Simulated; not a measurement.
**A computed series for BeS: alloy series**

The reference is BeS in the zinc blende structure (space group F-43m, No. 216).

```
BeS
1.0
    0.00000     2.41900     2.41900
    2.41900     0.00000     2.41900
    2.41900     2.41900     0.00000
S Be
1 1
Direct
  0.75000   0.75000   0.75000
  0.00000   0.00000   0.00000
```

The other end (x = 1) is BeP in the zinc blende structure (space group F-43m, No. 216; a hypothetical phase, not in the database extracts checked): 14.84 Å³/atom, gap zero; this end may not be an ambient phase.

P replaces a fraction x of S; each row is one arrangement (x, atoms in the cell, starting space group or random), fully relaxed.

The values are results of Kohn–Sham DFT with the PBEsol functional, run with PAW and 420 eV plane waves, no spin-orbit coupling, not measurements.

Notes on the quantities. mixing energy: to 0.01 eV only: unlike meshes or grids; against an end that may be hypothetical; deviation of the volume from the linear: Vegard-type) interpolation.

```json
[
 {"variant": "base", "mixing energy": "–", "shortest interatomic distance": "209.5 pm", "deviation of the volume from the linear": "–"},
 {"variant": "x(P) = 0.5, 8 atoms, P-4m2", "mixing energy": "-0.01 eV/atom", "shortest interatomic distance": "204.6 pm", "deviation of the volume from the linear": "(withheld)"},
 {"variant": "x(P) = 0.667, 6 atoms, P3m1", "mixing energy": "-0.02 eV/atom", "shortest interatomic distance": "203.4 pm", "deviation of the volume from the linear": "-1.8 %"},
 {"variant": "x(P) = 0.667, 6 atoms, I-4m2", "mixing energy": "-0.04 eV/atom", "shortest interatomic distance": "(withheld)", "deviation of the volume from the linear": "-2.6 %"}
]
```

Task: Some entries are withheld; estimate them.

Result: 
- x(P) = 0.5, 8 atoms, P-4m2, deviation of the volume from the linear: -1.2 %
- x(P) = 0.667, 6 atoms, I-4m2, shortest interatomic distance: 203.5 pm

These are small ordered cells, not random alloys; other orderings at the same x differ. No phonon test of stability was made. The final runs are not spin-polarised. An odd electron count without spin: BeP. Under x(P) = 0.5, 8 atoms, P-4m2 and x(P) = 0.667, 6 atoms, I-4m2 the cell changed shape so far that it is another structure.
